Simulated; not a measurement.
Point defects in ZrO2

The reference is an 18-atom supercell of ZrO2 in the fluorite structure (space group Fm-3m, No. 225) at its relaxed geometry.

```
CELL_PARAMETERS angstrom
      2.55794     5.11587     2.55794
      2.55794    -5.11587     2.55794
      5.11587     2.55794    -2.55794
ATOMIC_POSITIONS crystal
  Zr 0.16667 0.50000 0.66667
  Zr 0.00000 0.00000 0.00000
  Zr 0.33333 0.00000 0.33333
  Zr 0.66667 0.00000 0.66667
  Zr 0.50000 0.50000 0.00000
  Zr 0.83333 0.50000 0.33333
  O  0.54167 0.62500 0.66667
  O  0.37500 0.12500 0.00000
  O  0.70833 0.12500 0.33333
  O  0.04167 0.12500 0.66667
  O  0.87500 0.62500 0.00000
  O  0.20833 0.62500 0.33333
  O  0.29167 0.87500 0.66667
  O  0.12500 0.37500 0.00000
  O  0.45833 0.37500 0.33333
  O  0.79167 0.37500 0.66667
  O  0.62500 0.87500 0.00000
  O  0.95833 0.87500 0.33333
```

One neutral defect a cell, atoms relaxed at fixed cell.

All numbers come from PBE (PAW; 420 eV plane waves; spin-orbit coupling left out).

```json
[
 {"case": "perfect supercell", "gap of the supercell": "3.32 eV", "pressure": "0.0 GPa", "total moment of the cell": "–"},
 {"case": "Al on a Zr site", "gap of the supercell": "0.37 eV", "pressure": "4.4 GPa", "total moment of the cell": "1.0 μB"},
 {"case": "Ca on a Zr site, symmetric start (arrangement B)", "gap of the supercell": "zero", "pressure": "7.6 GPa", "total moment of the cell": "0.0 μB"},
 {"case": "Ca on a Zr site (arrangement A)", "gap of the supercell": "zero", "pressure": "7.6 GPa", "total moment of the cell": "0.0 μB"}
]
```

Other magnetic orders, which the real material may have, were not ruled out. The cell is small, so the values are those of an ordered compound at a high defect concentration; dilute-limit values will differ. The mesh was chosen for an insulator and is coarse for the gapless case. Defects with a symmetric start kept the site's symmetry and may sit on a saddle; the others started slightly shaken. Starting moments died away, wholly or in part, for Al on a Zr site and Ca on a Zr site; another magnetic solution may exist. This is not the structure that ZrO2 has at room temperature and ambient pressure.
